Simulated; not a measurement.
Terminations of the (111) face of monoclinic ZrO2 against the chemical potential of O. Δμ(O) runs from -5.13 eV (Zr-rich) to 0 (O-rich), a span set by the bulk's formation energy; reservoirs: ½ O2(g), hcp Zr. Values are surface energies in J/m², without vibrational terms. Labels give the top and bottom planes; other terminations than these are not in the comparison.

Calculation: PBE (plane waves to 420 eV, PAW).

```json
[
 {"Δμ(O) (eV)": "-5.13", "2 O / 2 O (stoichiometric)": "1.09", "2 O / 2 O (excess 2 Zr)": "1.69"},
 {"Δμ(O) (eV)": "-4.10", "2 O / 2 O (stoichiometric)": "1.09", "2 O / 2 O (excess 2 Zr)": "2.34"},
 {"Δμ(O) (eV)": "-3.08", "2 O / 2 O (stoichiometric)": "1.09", "2 O / 2 O (excess 2 Zr)": "2.99"},
 {"Δμ(O) (eV)": "-2.05", "2 O / 2 O (stoichiometric)": "1.09", "2 O / 2 O (excess 2 Zr)": "3.64"},
 {"Δμ(O) (eV)": "-1.03", "2 O / 2 O (stoichiometric)": "1.09", "2 O / 2 O (excess 2 Zr)": "4.29"},
 {"Δμ(O) (eV)": "0.00", "2 O / 2 O (stoichiometric)": "1.09", "2 O / 2 O (excess 2 Zr)": "4.94"}
]
```
